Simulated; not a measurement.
CdTe under load (space group F-43m), PBE with spin-orbit coupling, rigid bands. Condition of this run: hydrostatic pressure of -0.5 GPa (compression positive) (the target of the relaxation). Band gap 0.46 eV, N_c = 3.32e17 cm⁻³ and N_v = 1.86e19 cm⁻³ at 300 K, conductivity masses of 0.0616 mₑ (electrons) and 0.560 mₑ (holes). Take k_BT = 0.02585 eV.

Question: What thermal injection velocity √(2k_BT/πm) limits a ballistic channel?

Answer: 2.17e7 cm/s for electrons and 7.19e6 cm/s for holes, a ratio of √(m_h/m_e) = 3.02, for dilute carriers.

Question: Find the intrinsic carrier density and the intrinsic Fermi level.

Answer: n_i = √(N_c N_v) exp(−E_g/2k_BT) = 2.48e18 × exp(−8.90) = 3.4e14 cm⁻³. The level lies (k_BT/2) ln(N_v/N_c) = 52 meV from mid-gap (positive towards the conduction band). Each 0.1 eV added to the gap lowers n_i by a factor of 6.9.

Rigid bands with the computed gap; masses take one relaxation time for all states. Geometry: cell and atoms relaxed with PBEsol.
